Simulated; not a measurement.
**Step by step: formation energy of AlN (wurtzite, P6₃mc) from the elements**

This concerns the formation energy of AlN (wurtzite, P6₃mc) from the elements. Reaction: Al (fcc) + 1/2 N2 (gas) → AlN (wurtzite). A negative value means that the right-hand side lies lower. The value is per atom of the solid.

AlN (wurtzite, P6₃mc), 4 atoms in the cell. Conventional cell: a = b = 3.130 Å, c = 5.018 Å, α = β = 90.00°, γ = 120.00°.

The program with PAW potentials; structures come from PBE relaxations, nuclei static, no net charge. The program runs with its default PAW set. Other levels take these structures, unless marked own geometry. A dispersion term (D3(BJ), or D4 for r2SCAN) was computed beside these levels and is taken off wherever the name lacks it.

Total energies of the cells in eV, at zero smearing width. They compare only within one column; the weights balance every element.

```json
[
 {"cell": "AlN (wurtzite)", "atoms": "4", "weight": "+1", "r2SCAN (own geometry)": "-1856.97048"},
 {"cell": "Al (fcc)", "atoms": "1", "weight": "−2", "r2SCAN (own geometry)": "-540.41165"},
 {"cell": "N2 (gas)", "atoms": "2", "weight": "−1", "r2SCAN (own geometry)": "-769.62400"}
]
```

r2SCAN (own geometry): (-1856.97048) − 2 × (-540.41165) − (-769.62400) = -6.523 eV; dividing by 4 atoms gives -1.63 eV/atom.

What follows from the r2SCAN (own geometry) value: A formula unit of AlN has 2 atoms, so it forms with -1.6308 × 2 = -3.262 eV, or -314.7 kJ/mol at 96.485 kJ/mol per eV.
